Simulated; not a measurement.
# Habitual settings against a tight run: Mo3Se2S4 (P3m1, 9 atoms in the cell)

Self-consistent single point.

```xyz
9
Lattice="3.2352 0.0000 0.0000 -1.6176 2.8018 0.0000 0.0000 0.0000 29.2052" Properties=species:S:1:pos:R:3 pbc="T T T"
Mo     0.0000     1.8678    22.4539
Mo     0.0000     1.8678     6.7479
Mo     1.6176     0.9339     0.0035
Se     0.0000     1.8678     1.6954
Se     0.0000     1.8678    27.5172
S      1.6176     0.9339    20.9115
S      1.6176     0.9339     5.2041
S      1.6176     0.9339    23.9976
S      1.6176     0.9339     8.2905
```

Method of the run: LDA (PW92), default PAW files made with PBE (plane waves).

Base settings: basis.ecutwfc = 420 eV; kpoints.mp_grid.grid = 8 8 1; hamiltonian.xc = lda; hamiltonian.pseudopotentials = {kind: paw} (the program's default PAW files); scf.occupations.method = gaussian; scf.occupations.width = 0.05 eV.

Tight run (finer mesh or higher cutoff; not a proven limit): basis.ecutwfc: 420 eV → 590 eV; kpoints.mp_grid.grid: 8 8 1 → 11 11 2; scf.convergence.dr2_threshold: default (1e-07 eV) → 1e-09 eV. It gave top of the valence band (on the code's own zero) 4.90 eV; gap on the k-point mesh 0.95 eV; pressure -4.38 GPa; largest force (vector length) 0.535 eV/Å.

Quick runs, as changes from the base:
- A: the base itself
- B: basis.ecutwfc: 420 eV → 250 eV; kpoints.mp_grid.grid: 8 8 1 → 1 1 1
- C: basis.ecutwfc: 420 eV → 335 eV; kpoints.mp_grid.grid: 8 8 1 → 6 6 6; scf.occupations.width: 0.05 eV → 0.272 eV
- D: basis.ecutwfc: 420 eV → 335 eV; kpoints.mp_grid.grid: 8 8 1 → 2 2 2; hamiltonian.xc: lda → pbesol [PBEsol]
- E: basis.ecutwfc: 420 eV → 250 eV; kpoints.mp_grid.grid: 8 8 1 → 3 3 3

Dashes: gap of C, left out as unsure on this mesh or at this smearing; energy of D, another energy zero.

Gaps are read on each run's own mesh, which may miss the band edges. The tight run's 11 × 11 mesh misses the point K, where layers of this kind can have band edges, while the 3 × 3 mesh of E holds it. The tight run's gap is thus no converged reference, and E's smaller gap is not simply an error of E.

† marks runs with another functional, U, potentials or spin treatment: their distance from the tight run is not a convergence error alone.

The count of work is k-points × plane waves × bands × iterations; it is no time. 

Pressures in the table are the program's without its Pulay estimate, at a fixed set of plane waves; the tight run's value above holds the estimate.

The starting cell comes from a database of computed structures (which also holds hypothetical and non-ambient phases and stackings), without a prior relaxation at this level. Its lattice was rescaled by a random factor within 2.5 % of one. The cell holds three layers and a wide vacuum gap along c, so the pressures are averaged over the vacuum too and don't tell of an equilibrium volume.

| run | energy less tight (meV/atom) | pressure less tight (GPa) | largest miss in a force vector (eV/Å) | gap on the mesh less tight (eV) | count of work / tight |
|---|---|---|---|---|---|
| A | 0.7 | 0.00 | 0.001 | 0.119 | 0.15 |
| B | 3162.9 | -4.13 | 3.423 | 0.622 | 0.010 |
| C | 7.6 | -0.38 | 0.010 | – | 0.32 |
| D† | – | 2.54 | 0.741 | 0.230 | 0.050 |
| E | 310.0 | -11.88 | 0.308 | -0.281 | 0.046 |

Among the runs at the tight run's level, the energy misses run from 0.7 to 3162.9 meV/atom.

Left out of this page: 1 run of the series outside the window shown, repeating another row's setting, or not comparable.

Keys are those of the program.
